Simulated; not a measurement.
Base system: CoSn (space group P6/mmm, No. 191; non-magnetic).

Space group P6/mmm (No. 191); a = 5.218 Å, b = 5.218 Å, c = 4.172 Å, α = 90.00°, β = 90.00°, γ = 120.00°

| atom | site | symmetry | x | y | z |
|---|---|---|---|---|---|
| Co | 3f | mmm | 0.0000 | 0.5000 | 0.0000 |
| Sn | 1a | 6/mmm | 0.0000 | 0.0000 | 0.0000 |
| Sn | 2d | -6m2 | 0.3333 | 0.6667 | 0.5000 |

The other end (x = 1) is FeCo (space group P6/mmm, No. 191; ferromagnetic; a hypothetical phase, not in the database extracts checked): 12.89 Å³/atom, gap zero; this end may not be an ambient phase.

The values are results of Kohn–Sham DFT with the PBEsol functional, run with PAW and 420 eV plane waves, scalar-relativistic without spin-orbit coupling, not measurements.

For the base:

* **Shortest interatomic distance**: 2.573 Å
* **Magnetic state**: non-magnetic

It is then changed as follows: Fe replaces 33.3 % of the Sn, ordered in a cell of 6 atoms (starting symmetry P6/mmm) and fully relaxed.

Tabulated Pauling electronegativity and covalent radius: Sn 1.96, 1.39 Å; Fe 1.83, 1.32 Å.

Starting cell:

```yaml
crystal:
  lattice:
    - [0.00000, 0.00000, -4.07075]
    - [-2.54530, -4.40860, 0.00000]
    - [-2.54530, 4.40860, 0.00000]
  atoms:
    - { symbol: Co, position: [0.00000, 0.50000, 0.50000] }
    - { symbol: Co, position: [0.00000, 0.50000, 0.00000] }
    - { symbol: Co, position: [0.00000, 0.00000, 0.50000] }
    - { symbol: Fe, position: [0.00000, 0.00000, 0.00000] }
    - { symbol: Sn, position: [0.50000, 0.66667, 0.33333] }
    - { symbol: Sn, position: [0.50000, 0.33333, 0.66667] }
```

**Question.** Estimate the effect on the deviation of the volume from the linear.

**Answer.** The deviation of the volume from the linear (Vegard-type) interpolation is +0.6 %.

**Question.** What does the calculation give for the mixing energy after the change?

**Answer.** The mixing energy is +0.17 eV/atom (to 0.01 eV only: unlike meshes or grids) (against an end that may be hypothetical).

**Question.** What happens to the shortest interatomic distance?

**Answer.** The shortest interatomic distance decreases by 0.065 Å, from 2.573 Å to 2.508 Å.

**Question.** How does this affect the magnetic state?

**Answer.** The magnetic state goes from non-magnetic to ferromagnetic.

The magnetic state is the one reached from the starting moments; the real material's order can differ, and small cells can't hold many antiferromagnetic ones. Each cell is one ordered arrangement of few atoms, which overstates ordering effects compared with a random alloy. No phonon test of stability was made. Starting moments died away, wholly or in part, for the base; another magnetic solution may exist. Spin-polarised in the final run: FeCo3Sn2 and FeCo; the other runs are not.
